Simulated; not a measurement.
A self-consistent single point of TaAs (I4_1md, 4 atoms in the cell) with the unnamed code.

Computed with PBE with spin-orbit coupling, PAW files (plane waves; the unnamed code).

```yaml
crystal:
  lattice:
    - [-1.74764, 1.74764, 5.95596]
    - [1.74764, -1.74764, 5.95596]
    - [1.74764, 1.74764, -5.95596]
  atoms:
    - { symbol: Ta, position: [0.49997, 0.99997, 0.50000] }
    - { symbol: Ta, position: [0.74997, 0.74997, 0.00000] }
    - { symbol: As, position: [0.08263, 0.58263, 0.50000] }
    - { symbol: As, position: [0.33263, 0.33263, 0.00000] }
```

Reference input (self-consistent single point, DFT, PBE, plane waves, PAW files): kpoints.mp_grid.grid = 8 8 8; hamiltonian.xc = pbe; hamiltonian.pseudopotentials = {kind: paw} (an earlier, softer set of the program's PAW files); scf.occupations.method = gaussian; scf.occupations.width = 0.01 Ry. This run's input differs from it in these lines:

Unnamed-code input:
```diff
@@ -15,3 +15,6 @@
   xc: pbe
-  pseudopotentials: { kind: paw }
+  pseudopotentials: { kind: paw_fr }
+magnetization:
+  noncollinear: true
+  spin_orbit: true
 scf:
```

Output, abridged:

```
SCF iter   1: F=—  HF=-29626.700164 eV  |F-HF|=—  |Δ(HF+E_count)|=         —  Δρ=4.10e-2  dr2=1.34e0  dr2_m=0.00e0 (ungated)  ethr=3.10e-3  |M|=0.00e0 ∫|m|=0.00e0 μB  |m|>n=0.0e0 m-floor=0.0e0 τ_xc=0.0e0  β_m=0.30  ⟨swp⟩=5.6  Hψ=18959  notcnv=0
all-band conjugate gradients solve this SCF's bands
preconditioner: auto → Kerker (q_TF=auto, 2.612 Å⁻¹)
spin=Noncollinear: Kerker preconditioning applied to the charge; magnetization (m_x, m_y, m_z) channels mix plain (no charge-response kernel on spin).
   [... lines left out ...]
SCF iter   7: F=—  HF=-29626.294294 eV  |F-HF|=—  |Δ(HF+E_count)|=   1.15e-7  Δρ=3.73e-5  dr2=9.07e-7  dr2_m=0.00e0 (ungated)  ethr=3.45e-8  |M|=0.00e0 ∫|m|=0.00e0 μB  |m|>n=0.0e0 m-floor=0.0e0 τ_xc=0.0e0  β_m=0.97  ⟨swp⟩=2.0  Hψ=6760  notcnv=0  defer=267
SCF iter   8: F=-29626.294294 eV  HF=-29626.294294 eV  |F-HF|=2.18e-8  |Δ(HF+E_count)|=   2.25e-8  Δρ=6.37e-6  dr2=3.67e-8  dr2_m=0.00e0 (ungated)  ethr=1.79e-10  |M|=0.00e0 ∫|m|=0.00e0 μB  |m|>n=0.0e0 m-floor=0.0e0 τ_xc=0.0e0  ⟨swp⟩=9.5  Hψ=19297  notcnv=0
SCF 1 converged in 8 iterations: F = -29626.294294 eV  dr2 = 3.67e-8
Magnetization: |M| = 0.0000 μB,  M = (+0.0000, +0.0000, +0.0000) μB
Absolute magnetization: 0.0000 μB (∫|m|)
  site 0: m = (+0.0000, +0.0000, +0.0000) μB, |m| = 0.0000 μB  (R = 1.09 Å)
  site 1: m = (+0.0000, +0.0000, +0.0000) μB, |m| = 0.0000 μB  (R = 1.09 Å)
  site 2: m = (+0.0000, +0.0000, +0.0000) μB, |m| = 0.0000 μB  (R = 1.09 Å)
  site 3: m = (+0.0000, +0.0000, +0.0000) μB, |m| = 0.0000 μB  (R = 1.09 Å)
Free energy (F): -29626.294294 eV
Internal energy: -29626.288259 eV  (E = F + TS)
E sigma→0 (E₀):  -29626.291277 eV
Entropy (-TS):   -0.006035 eV (-1.509 meV/atom)
Fermi energy:    15.834331 eV
--- Forces (eV/Å), atoms counted from 1 ---
  atom   1  Ta     0.00000000    -0.00000000     0.00623211
  atom   2  Ta    -0.00000000    -0.00000000     0.00623211
   [... lines left out ...]
  atom   4  As    -0.00000000     0.00000000    -0.00623523
--- Stress (GPa, compression-positive) ---
       -5.458622      -0.000000      -0.000000
       -0.000000      -5.458622       0.000000
       -0.000000       0.000000      -5.113424
  P = ⅓ Tr σ = -5.3436 GPa (-53.436 kbar)
  The stress holds the Pulay correction. Without it, at fixed plane waves, as pw.x and ABINIT print it: P = -5.4228 GPa
```

The run converged in 8 iterations. Against the reference run the pressure stays at -5.34 GPa and the largest force stays at 0.006 eV/Å.

The starting cell comes from a database of computed structures (which also holds hypothetical and non-ambient phases and stackings), without a prior relaxation at this level. Its lattice was rescaled by a random factor within 2.5 % of one. With a pressure of about -5 GPa the cell is away from its equilibrium volume at this level. The unnamed code's pressure includes its estimate of the finite-basis (Pulay) stress.

Cost on one core of a shared machine: roughly 50 s.
